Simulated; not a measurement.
The reference is a 20-atom supercell of LiTaO3 (space group R3c, No. 161; a = 5.192 Å, c = 13.922 Å (hexagonal axes)) at its relaxed geometry.

Method: DFT with PBE, PAW potentials and a 420 eV plane-wave cutoff, no SOC.

For the base:

The mean distance from the defect site to its nearest host atoms is 1.92 Å (only one Ta atom lies at this distance; the site's second Ta neighbour is at 2.09 Å). The gap of the supercell is 3.82 eV.

One thing is altered: one O atom is removed, atoms relaxed at fixed cell, starting from a slightly rattled geometry.

Q: How does this affect the mean distance from the defect site to its nearest host atoms?

A: The mean distance from the defect site to its nearest host atoms increases by 0.07 Å (1.92 Å → 1.99 Å).

Q: How does this affect the total moment of the cell?

A: The total moment of the cell is 0.0 μB.

Q: How does this affect the gap of the supercell?

A: The gap of the supercell drops by 3.22 eV to 0.60 eV.

Q: How does this affect the largest displacement of a host atom from its site in the perfect cell?

A: The largest displacement of a host atom from its site in the perfect cell amounts to 0.12 Å.

In so small a cell the defect repeats every few ångströms: this is an ordered compound, not a dilute defect. With Ta present, leaving out spin-orbit coupling can change the band edges. The cell with the neutral O vacancy was run with spin polarisation from non-zero starting moments, which vanished: it ends non-magnetic.
